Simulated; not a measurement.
Functionals compared on the (10-11) surface of corundum in its 1x1 cell (cut with top plane O, bottom plane O), outermost plane spacing 0.36 Å in the ideal cut (in the relaxation 2 Al–O bonds broke), in the program (plane waves, PAW). The structure was relaxed with PBE; the other rows are single points on it, each with its references at the same level. Cutoff 420 eV (500 eV for r2SCAN). Ionisation potential less electron affinity is the bulk band gap; PBE's edges come from a band calculation, the others move with the bulk's levels on the slab's mesh. HSE06 used the coarser mesh 4x4x1.

Slab: 30 atoms, Al12O18, 11.5 Å thick at the start; k 6x6x1, smearing 0.025 eV, dipole-corrected; all atoms relaxed; held to the start's symmetry, so lower structures may exist; no spin, no spin-orbit, no U. These notes are the PBE run's.

A dash marks a value that is undefined for that row or was read on another mesh.

```tsv
functional	surface energy (J/m²)	ionisation potential (eV)	electron affinity (eV)	gap of the slab on its k-mesh (eV)	highest filled level below the top vacuum level (eV)	rough cost of the single point
PBE	2.00	8.48	2.63	3.76	7.16	–
LDA	2.54	8.82	3.03	3.69	7.49	roughly 4 core-minutes
PBEsol	[?]	[?]	[?]	[?]	[?]	very roughly 4 core-minutes
RPBE	1.74	8.34	2.40	3.85	7.02	very roughly 4 core-minutes
r2SCAN	2.37	8.90	2.16	4.48	7.52	about 7 core-minutes (a rough figure)
HSE06	2.22	9.66	1.98	–	–	about 60 core-minutes (a rough figure)
```

Question: Some entries are withheld; supply them.

Answer: 
- PBEsol, surface energy (J/m²): 2.30
- PBEsol, ionisation potential (eV): 8.52
- PBEsol, electron affinity (eV): 2.77
- PBEsol, gap of the slab on its k-mesh (eV): 3.72
- PBEsol, highest filled level below the top vacuum level (eV): 7.21

The program is a quantum-chemistry and plane-wave code.
